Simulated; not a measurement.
Take SrO in the rock salt structure (space group Fm-3m, No. 225; a = 5.195 Å) as the base. Axes: x, y, z lie along the cube axes.

Calculations: PBE, PAW, 420 eV (no SOC).

Base values:

The pressure is 0.00 GPa.

The change: biaxial strain +1.67 %, plane normal [111], relaxed out of plane (Cartesian); in-plane vectors clamped, the third vector and the atoms free.

Task: What does the calculation give for the out-of-plane strain after the change?

Result: The out-of-plane strain is -1.03 %.

Task: Estimate the effect on the pressure.

Result: The pressure (mean of the normal stresses, compression positive) goes from zero to -1.85 GPa.

No phonon test of stability was made.
